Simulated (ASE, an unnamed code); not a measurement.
A thermal frame of Si2Ni, cell Si64Ni32, first heated far above this temperature, then brought to it, below the measured melting point of 1266 K (tabulated, unchecked) (supercooled) [in the CHGNet run: it was liquid; mean temperature 1180 K (target 1140 K); density 4.35 g/cm³, volume +11 % from the start crystal's], from MD with the machine-learned potential CHGNet 0.3.0 in ASE at 1140 K. All values below come from LDA (plane waves, PAW; the unnamed code).

```yaml
plane_wave_cutoff: 420 eV
k-points: one point, (1/4, 1/4, 1/4)
Fermi-Dirac width: 0.098 eV
spin: not polarised; no spin-orbit coupling
```

A check of the k-sampling: on the last frame of the same run a denser mesh moved the PBE forces by 0.062 eV/Å rms, the static pressure by 0.05 GPa and the free energy by 3 meV/atom. Warnings of the run: pseudo functional mismatch.

```xyz
96
Lattice="11.1918 0.0000 0.0000 0.0000 11.1918 0.0000 0.0000 0.0000 11.1918" Properties=species:S:1:pos:R:3:forces:R:3 pbc="T T T"
Si    1.4706    4.9659    4.3117  -0.878   1.420   1.013
Si    2.7372   -0.4645    0.8663   0.099  -0.450   0.340
Ni   -0.8743   -2.0052   -2.5174  -0.693   0.939   1.334
Si    4.9091    0.4957    0.9753   0.329  -1.474   1.502
Si    2.8877    5.8122    2.2536  -0.077   1.016  -1.308
Ni    2.3409    3.6865    2.8013  -0.073   0.030  -0.910
Si    7.9202    5.5572    0.6713  -0.227  -0.321   0.784
Si    6.5980    2.9353    1.1922   1.122  -1.183   0.684
Ni    5.7716    4.7346    0.4932   0.238  -0.500  -0.536
Si    0.8179    2.4963    8.4203   0.802  -0.479   0.871
Si    1.8113    4.2971    9.6176   0.924  -0.580  -0.468
Ni    1.1232    4.7350    0.4886  -0.283   1.753   0.805
Si    2.5092    6.4839   10.7118  -0.083   0.060  -0.031
Si   -0.3977    6.7380    4.0471   0.379  -0.098   0.055
Ni    0.5125   -2.4257    3.5578   0.059   0.547  -0.460
Si    0.8997   -0.9795    5.4879   0.463  -0.476   0.575
Si    0.4495    4.6817    6.6043  -0.744   0.061  -0.377
Ni   -0.7549    2.5333    6.9352  -0.767   0.320  -0.319
Si    4.2483    2.5669    0.7248  -1.063   2.408  -0.810
Si    8.1766    1.3718    6.6234   0.345  -0.100  -0.148
Ni    3.7779   -1.8640    4.9790   2.012  -0.795   1.342
Si    7.0025   -0.1473   11.4051  -0.438  -1.382   1.537
Si    1.1647    1.3815    6.1050  -1.627   0.666  -0.665
Ni    3.4749    2.5704    9.5810  -0.707   0.154   0.294
Si    5.3123    5.6148    2.6064  -0.237  -0.696  -0.146
Si   -0.7616    6.3300   -2.7474  -0.011   0.763   0.180
Ni   -1.3223    6.4497   -5.1029  -0.908  -0.578   0.208
Si   -2.5386   10.8192   -1.8516  -0.145  -1.532  -0.431
Si   -0.6418   11.6168    2.8767   0.855  -0.995  -1.007
Ni    1.0308    7.5986   -1.8639  -0.334   1.219  -0.088
Si    4.0010   13.5351    3.4709   1.519   0.379   0.569
Si    0.1752    7.0911    0.2744   0.106  -0.048  -0.102
Ni   -2.5415    6.0139   -1.2974   0.517  -1.105  -0.867
Si    2.3559    8.3318    1.9670  -0.137  -0.062   0.241
Si    5.4268   10.6787    5.9593   0.470   0.778   0.677
Ni    4.2956   11.3279    3.2323   0.238   0.128  -0.282
Si    2.1973    8.4851    7.2176   0.513   0.897  -0.480
Si   13.9082    0.2202    9.0593   1.869   1.455   0.514
Ni    3.5823    5.5939    4.3869   0.752   1.037  -0.305
Si   -0.8211    4.5595   10.4081  -0.304  -0.668  -0.117
Si    5.8229    9.7314    3.7724   0.289  -0.491  -0.353
Ni   -0.6434   11.8828    8.7930   0.326  -0.139  -0.078
Si    4.7794    7.0397    5.8961  -0.561   0.449   0.876
Si    1.9795    6.2485    7.9021  -0.385  -1.208  -0.142
Ni    4.4771    6.6153   11.8641  -0.897  -0.349  -0.688
Si    0.4066    9.5200   12.1760  -0.110   0.062   0.278
Si    4.6098   10.1028    9.4631  -1.019  -1.740   0.454
Ni    3.7063    4.9726    7.6492   0.260  -0.273   2.261
Si    7.6408    5.3398    4.1054  -1.440  -1.302   2.178
Si    5.0960    2.6278   -3.1804   0.514  -0.101   0.172
Ni    4.6840   -2.2887   -3.8038   0.296  -0.347   0.069
Si   10.0009    2.5904    3.4814  -0.376   1.065  -0.226
Si    7.0704    3.5062   -1.2072   0.122   0.243  -0.390
Ni    7.9405    3.1880    3.0335  -0.987  -0.194   0.105
Si    9.1341    4.3702   -5.0759  -0.393  -1.054  -0.032
Si    9.1280    3.1466    0.9647   0.335  -0.410  -0.037
Ni    8.2627    1.3593   -0.5637   0.670   1.674   0.165
Si   12.6445    2.6734    0.9725   0.511  -0.607  -1.137
Si   10.8933    4.9339    2.1932  -0.360  -0.144   0.684
Ni   12.3854    0.8493   -0.2442   1.359  -0.239  -0.989
Si    4.4829    5.1928    9.9075   0.259   0.098  -0.857
Si    9.3947    2.5718    9.0546   0.161   1.273   0.068
Ni   10.1149    0.8754    5.0781   0.324   0.046   1.054
Si    9.9160   -1.3071    4.5552  -1.147  -1.149  -0.986
Si    2.1474    7.6978    4.8211   0.321  -0.813  -0.179
Ni    7.7759   -0.2909    4.8046  -0.501  -0.335   0.547
Si    6.8449    2.0611    4.8060   0.982   0.066  -0.845
Si   12.9459    1.5510    3.0526  -0.965  -1.040   1.260
Ni    7.6964    3.3195    7.6858   0.228   0.653   0.308
Si    9.1217    8.0411   10.4853  -0.127   1.012  -0.247
Si   14.3452    0.8288    6.8933   2.034   0.519  -0.349
Ni   11.7033    3.0545    4.7780   0.269  -0.586  -0.052
Si    8.1088   12.0485    2.9158  -1.284   2.403   1.725
Si    7.8808    7.5939    5.1604   0.188   0.232  -0.059
Ni    5.5738    6.2019   -3.1971   0.585   2.594   0.356
Si    7.8556    5.9000   -3.3884   0.572  -0.087   0.176
Si    4.6784    8.7506    0.7923   0.468   1.060  -0.491
Ni    4.9437   13.2131    5.7429  -2.200  -0.995   0.010
Si    3.6930   15.1175    5.9036   0.001  -1.108  -1.925
Si   10.4118   12.1206    0.4640  -1.681   0.295   0.514
Ni    8.9443    6.0583    2.7570   1.854   1.468  -2.634
Si    9.3779    8.3024    1.9909   0.675   0.006   0.002
Si   10.5684    8.3420    6.7275   0.948   0.206  -0.452
Ni    8.5802   10.4478    1.8493   0.654  -1.772  -1.950
Si    6.1873   11.5910    9.1010   1.590   1.580  -1.100
Si    6.0907    7.9818    9.5881  -0.795  -0.401  -0.142
Ni    5.8283    4.1522    4.5386  -0.809  -0.721  -1.243
Si    6.0809    4.6251    6.6401  -0.071  -1.028   0.050
Si    7.0615    7.4113    2.1211  -0.120   0.443  -0.630
Ni    5.8455    7.3209    3.9485   0.023   0.460   0.600
Si   13.6477   10.3330    3.7354  -1.645   0.045  -1.363
Si    9.6409   10.5656    6.8686  -0.114   0.412   0.761
Ni    7.1067    8.8111   11.3566   0.396  -0.492   1.073
Si    7.0121    8.1786    7.3185  -0.772   0.300  -0.074
Si   12.0695   10.3666    9.4557  -1.491  -2.411   0.145
Ni    7.4470   10.4492    7.4016  -0.837   0.364   0.090
```

- free energy on this k-sampling (the code's own zero, frozen cores included): -223696.5 eV
- static pressure (no kinetic part): -5.13 GPa
- rms force component: 0.871 eV/Å
- largest force: 3.54 eV/Å on atom 81
